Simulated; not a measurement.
The structure below was relaxed with PBEsol/PAW, scalar-relativistic without spin-orbit coupling.

```yaml
crystal:
  lattice:
    - [3.19528, 0.00000, 0.00000]
    - [-1.59764, 2.76719, 0.00000]
    - [0.00000, 0.00000, 6.55397]
  atoms:
    - { symbol: Zr, position: [0.66667, 0.33333, 0.96652] }
    - { symbol: Zr, position: [0.33333, 0.66667, 0.46652] }
    - { symbol: O, position: [0.66667, 0.33333, 0.65868] }
    - { symbol: O, position: [0.33333, 0.66667, 0.15868] }
```

**Question.** Find the space group and the Wyckoff positions.

**Answer.** Space group P6₃mc (No. 186); a = 3.195 Å, b = 3.195 Å, c = 6.554 Å, α = 90.00°, β = 90.00°, γ = 120.00°

```json
[
 {"atom": "Zr", "site": "2b", "symmetry": "3m.", "x": "0.3333", "y": "0.6667", "z": "0.4665"},
 {"atom": "O", "site": "2b", "symmetry": "3m.", "x": "0.3333", "y": "0.6667", "z": "0.1587"}
]
```

Whether these cells are dynamically stable was not tested. The final runs are not spin-polarised. The cell was made from ZnO by this change: Zn → Zr; the result is a hypothetical phase, not in the database extracts checked. ZrO changed shape or symmetry markedly on relaxing and may have left the parent's structure type.
